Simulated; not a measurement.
Take Li$_{2}$Se in the anti-fluorite structure (space group Fm-3m, No. 225; a = 5.9448 Å) as the base. Axes: x, y, z lie along the cube axes.

Computed with PBEsol, scalar-relativistic without spin-orbit coupling.

Now apply this change: tensor shear ε_xy = +0.86 % (engineering shear γ = 0.0172); the atoms relax in the strained cell.

Predict the stress tensor and what it implies for the stiffness.

Stress of the strained cell less that of the base (GPa, compression positive):
```
   0.01   -0.48    0.00
  -0.48    0.01    0.00
   0.00    0.00    0.01
```

Then −Δσ/γ with γ = 2ε = 0.0172 gives relaxed-ion elastic constants: C66 ≈ 28 GPa.

No phonon test of stability was made.
